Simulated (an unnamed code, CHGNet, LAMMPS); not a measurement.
Antifluorite Li2O, lattice parameter a

Reference value: 4.573 Å (measured, low temperature, a(T) extrapolated to 0 K; zero-point expansion not removed; as tabulated in Shukla et al. (1998), arXiv:cond-mat/9803380).

| level (code) | value (Å) |
|---|---|
| ionic model bush1994 (shell model, LAMMPS) | 4.619 |
| CHGNet-r²SCAN | 4.570 |
| LDA (unnamed code) | 4.493 |
| PBE (unnamed code) | 4.626 |
| PBE-D3(BJ) (unnamed code) | [?] |
| r²SCAN (unnamed code) | 4.573 |
| Hartree–Fock (unnamed code) | [?] |

Q: Complete the blanks.

A: 
- PBE-D3(BJ) (unnamed code), value (Å): 4.524
- Hartree–Fock (unnamed code), value (Å): 4.557

Differences against the reference: ionic model bush1994 +1.01 %, CHGNet-r²SCAN -0.07 %, LDA -1.75 %, PBE +1.16 %, PBE-D3(BJ) -1.07 %, r²SCAN 0.00 %, Hartree–Fock -0.35 %.

Once the reference is moved by up to 0.67 % (a margin picked here for doubts on the reference and the settings, and for temperature and zero-point motion) and values within 0.10 % count as equal, the nearest can be r²SCAN (0.00 %), CHGNet-r²SCAN (-0.07 %), Hartree–Fock (-0.35 %), ionic model bush1994 (+1.01 %) or PBE-D3(BJ) (-1.07 %). By the same margin the farthest can be LDA (-1.75 %) or PBE (+1.16 %).

The reference isn't brought to a static lattice, while the calculations are for one, so the differences are not the levels' errors alone. A static lattice is as a rule a little smaller than the measured one.  Cutoffs and k meshes differ between the levels. The unnamed code's density-functional and Hartree–Fock values are scalar-relativistic unless marked +SOC, with PAW data made under PBE.

Empirical potentials (ionic model bush1994) are fitted to chosen data: where that held the value shown, agreement is built in, and what lay outside the fit can be far off. Machine-learned potentials (CHGNet-r²SCAN) are trained on DFT data: a solid inside that data is no test of them.

Differences are worked out from the printed values.
